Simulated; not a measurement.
# Thickness series in KCl

Base system: KCl in the rock salt structure (space group Fm-3m, No. 225).

```yaml
crystal:
  lattice:
    - [0.00000, 3.12185, 3.12185]
    - [3.12185, 0.00000, 3.12185]
    - [3.12185, 3.12185, 0.00000]
  atoms:
    - { symbol: Cl, position: [0.00000, 0.00000, 0.00000] }
    - { symbol: K, position: [0.50000, 0.50000, 0.50000] }
```

Cartesian axes are those of the cell as printed.

Free-standing slabs (2 atom(s) a layer) normal to the z axis with 15 Å of vacuum; in-plane cell held at bulk.

Computed with Kohn–Sham DFT with the PBEsol functional, run with PAW and 420 eV plane waves, no spin-orbit coupling.

Computed cases, in order: 1 layer; 2 layers; 3 layers; 4 layers; 5 layers; 6 layers; 7 layers.

Task: Between which two neighbouring cases does the gap turn between direct and indirect?

Result: Between 1 layer (4.81 eV, indirect, M → Γ) and 2 layers (5.01 eV, direct at Γ). The whole series: 1 layer: 4.81 eV, indirect, M → Γ; 2 layers: 5.01 eV, direct at Γ; 3 layers: 5.00 eV, direct at Γ; 4 layers: 5.02 eV, direct at Γ; 5 layers: 5.03 eV, direct at Γ; 6 layers: 5.03 eV, direct at Γ; 7 layers: 5.04 eV, direct at Γ.

No phonon test of stability was made. k-point labels follow each cell's own Brillouin zone.
